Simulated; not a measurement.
# PbTe under load (space group Fm-3m): band-edge transport data

```
CELL_PARAMETERS angstrom
      0.00000     3.09326     3.09326
      3.09326     0.00000     3.09326
      3.09326     3.09326     0.00000
ATOMIC_POSITIONS crystal
  Te 0.00000 0.00000 0.00000
  Pb 0.50000 0.50000 0.50000
```

Computed with r2SCAN with spin-orbit coupling, rigid bands (plane waves, PAW). Condition of this run: hydrostatic pressure 10 GPa (the target of the relaxation). How the cell was made: cell and atoms relaxed with r2SCAN, then loaded as said. The rocksalt structure was kept throughout; real PbTe turns orthorhombic below this pressure, so the cell is hypothetical.

```yaml
band_gap: 0.29 eV
electron conductivity mass (300 K, dilute): 0.126 mₑ
hole conductivity mass (300 K, dilute): 0.114 mₑ
effective density of states N_c (300 K): 1.5e19 cm⁻³
effective density of states N_v (300 K): 4.5e19 cm⁻³
density_of_states_mass_electrons: 0.70 mₑ
density_of_states_mass_holes: 1.49 mₑ
Seebeck coefficient, n-type 1e19 cm⁻³, 300 K: -235 μV/K
best n-type power factor at 300 K for τ = 10 fs (best axis; densities from 1e16 to 1e21 cm⁻³ tried, whether or not they can be reached): 14.7 μW/(cm·K²) at 3e19 cm⁻³
Seebeck coefficient, p-type 1e19 cm⁻³, 300 K: 386 μV/K
best p-type power factor at 300 K for τ = 10 fs (best axis; densities from 1e16 to 1e21 cm⁻³ tried, whether or not they can be reached): 92 μW/(cm·K²) at 1e20 cm⁻³
```

Rigid bands; masses and Seebeck coefficients take one relaxation time τ for all states and one kind of carrier; polarons and phonon drag are left out. With spin-orbit coupling this level can invert the band order at L, and then gap and masses differ in kind from the real crystal's.
